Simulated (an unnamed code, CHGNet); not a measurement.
For WS2 (R3m, No. 160, 3 atoms in the cell; start mp-9813; the layered 3R polytype; the 2H polytype has another space group), the machine-learned potential CHGNet 0.3.0 (trained on PBE and PBE+U data) gives:

```
Item                    Value
-------------------  --------
lattice parameter a   3.186 Å
c axis length        26.459 Å
```

Question: What does PBEsol (unnamed code, PAW) give for the same quantities?

Answer: 
- lattice constant a: 3.147 Å (falls by 1.2 %)
- lattice parameter c: 19.135 Å (decreases by 28 %)

Changes are worked out from the printed values.

Unless a cell is named, each level is at its own relaxed cell (CHGNet 0.3.0 25.84, PBEsol 18.24 Å³/atom).

Levels without +SOC leave out spin–orbit coupling, which shifts energies and cells of such heavy elements.

The crystal itself was run without spin with PBEsol; a magnetic state was not tried in these runs.

Caveats: the layers, held together by weak van der Waals forces, drifted far apart along c while staying intact themselves (CHGNet 0.3.0); no dispersion correction was added (PBEsol); the cell moved over 20 % in volume from its start (CHGNet 0.3.0); the relaxation could not lower the start's symmetry, so the cell can be a saddle point above a distorted one (CHGNet 0.3.0, PBEsol). The unnamed code's density-functional and Hartree–Fock values are scalar-relativistic unless marked +SOC, with PAW data made under PBE.

A start named mp-… is a Materials Project structure, which need not be a measured phase.
